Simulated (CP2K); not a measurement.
Worked example: self-consistent single point of CaGaN (P4/nmm, 6 atoms in the cell) in CP2K.

Method of the run: LDA (Pade form), GPW, DZVP-MOLOPT-SR-GTH basis, GTH-PADE potentials (GTH_POTENTIALS) run with CP2K.

The change in words: lattice scaled by 0.98. Reference geometry:
```yaml
crystal:
  lattice:
    - [3.57006, 0.00000, 0.00000]
    - [0.00000, 3.57006, 0.00000]
    - [0.00000, 0.00000, 7.51493]
  atoms:
    - { symbol: Ca, position: [0.50000, 0.00000, 0.64921] }
    - { symbol: Ca, position: [0.00000, 0.50000, 0.35079] }
    - { symbol: Ga, position: [0.00000, 0.50000, 0.91869] }
    - { symbol: Ga, position: [0.50000, 0.00000, 0.08131] }
    - { symbol: N, position: [0.00000, 0.50000, 0.67284] }
    - { symbol: N, position: [0.50000, 0.00000, 0.32716] }
```

Reference input (self-consistent single point, DFT LDA (Pade form), GPW, DZVP-MOLOPT-SR-GTH basis, GTH-PADE potentials (GTH_POTENTIALS)): CUTOFF = 600 Ry; REL_CUTOFF = 50 Ry; SMEAR/METHOD = GAUSSIAN; SIGMA = 0.136 eV; KPOINTS/SCHEME = MONKHORST-PACK 8 8 4; GAMMA_CENTERED = T; XC_FUNCTIONAL = PADE; Ca/BASIS_SET = DZVP-MOLOPT-SR-GTH; Ca/POTENTIAL = GTH-PADE-q10; Ga/BASIS_SET = DZVP-MOLOPT-SR-GTH; Ga/POTENTIAL = GTH-PADE-q13; N/BASIS_SET = DZVP-MOLOPT-SR-GTH. This run's input differs from it in these lines:

```diff
@@ -63,5 +63,5 @@
     &CELL
-      A 3.57006000 0.00000000 0.00000000
-      B 0.00000000 3.57006000 0.00000000
-      C 0.00000000 0.00000000 7.51493000
+      A 3.49865900 0.00000000 0.00000000
+      B 0.00000000 3.49865900 0.00000000
+      C 0.00000000 0.00000000 7.36463100
       PERIODIC XYZ
```

Log, with long lists cut:

```
 SCF WAVEFUNCTION OPTIMIZATION

  Step     Update method      Time    Convergence         Total energy    Change
     1 NoMix/Diag. 0.20E+00      -     1.62457534      -243.5240280487 -2.44E+02
     2 Broy./Diag. 0.20E+00      -     0.25603628      -240.3681608562  3.16E+00
     3 Broy./Diag. 0.20E+00      -     0.17425766      -242.0952594613 -1.73E+00
     4 Broy./Diag. 0.20E+00      -     0.06198525      -242.8813963361 -7.86E-01
     5 Broy./Diag. 0.20E+00      -     0.07245122      -242.4795000808  4.02E-01
     6 Broy./Diag. 0.20E+00      -     0.02669037      -242.6973534992 -2.18E-01
   [... 6 lines left out ...]
    13 Broy./Diag. 0.20E+00      -     0.00002483      -242.6136086101 -5.86E-05
    14 Broy./Diag. 0.20E+00      -     0.00000423      -242.6136698276 -6.12E-05
    15 Broy./Diag. 0.20E+00      -     0.00000313      -242.6136287714  4.11E-05
    16 Broy./Diag. 0.20E+00      -     0.00000018      -242.6136113554  1.74E-05
  *** SCF run converged in    16 steps ***

  Overlap energy of the core charge distribution:               0.00000006896298
  Self energy of the core charge distribution:               -388.02691004915584
  Core Hamiltonian energy:                                    106.23482259869475
  Hartree energy:                                              74.34474283065299
  Exchange-correlation energy:                                -35.16602438587916
  Smearing free energy correction:                             -0.00024241868838
  Fermi energy:                                                 0.25758812796183

  Total energy:                                              -242.61361135543328
  Total energy (extrapolated to sigma->0):                   -242.61349014608908

                     Mulliken Population Analysis

   [... lines left out ...]

 STRESS| Analytical stress tensor [bar]
 STRESS|                        x                   y                   z
 STRESS|      x        3.18841237963E+03   4.49138840721E-03  -8.68615796847E-08
 STRESS|      y        4.49138840721E-03   3.18820003520E+03  -3.90185458088E-09
 STRESS|      z       -8.68615796847E-08  -3.90185458088E-09   3.50926366728E+04
 STRESS| 1/3 Trace                                             1.38230830292E+04
```

The run converged in 16 iterations. Against the reference run the free energy falls by 9.8 meV/atom, the pressure goes from -4.41 to 1.38 GPa and the largest force goes from 0.125 to 0.586 eV/Å.

The starting cell comes from a database of computed structures (which also holds hypothetical and non-ambient phases and stackings), without a prior relaxation at this level. For this run, on top of that: lattice scaled by 0.98. Values carry the incompleteness of an atom-centred basis. The run gives no clean gap (levels at the Fermi energy touch, overlap or are partly filled at this smearing), which alone does not show that the compound is a metal.

Cost on one core of a shared machine: roughly 60 s.
